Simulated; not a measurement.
VAu4 (I4/m, No. 87), treated with PBEsol (plane waves, PAW).

Run with plane-wave cutoff 500 eV, 16×16×16 k mesh, Fermi–Dirac smearing 0.1 eV, spin-polarised start, scalar-relativistic PAW data made under PBE.

Computed at the level's own relaxed cell.

Task: Estimate the volume per atom, magnetic moment (largest site, within a sphere), equilibrium lattice constant a and lattice parameter c that the calculation returns.

Result: 
volume per atom: 16.32 Å³/atom
magnetic moment (largest site, within a sphere): 1.68 μB
equilibrium lattice constant a: 6.412 Å
lattice parameter c: 3.969 Å

The run finds no gap.

Note: the magnetic order (ferromagnetic) was assumed, not searched for or taken from measurement; the relaxation could not lower the start's symmetry, so the cell can be a saddle point above a distorted one.

Moments are spin moments.

Spin–orbit coupling is not included; it can shift volumes and moduli of such heavy elements.

The computed numbers hold no vibrational or temperature effects.

It cost about 26 core-minutes (a rough figure) of CPU time.
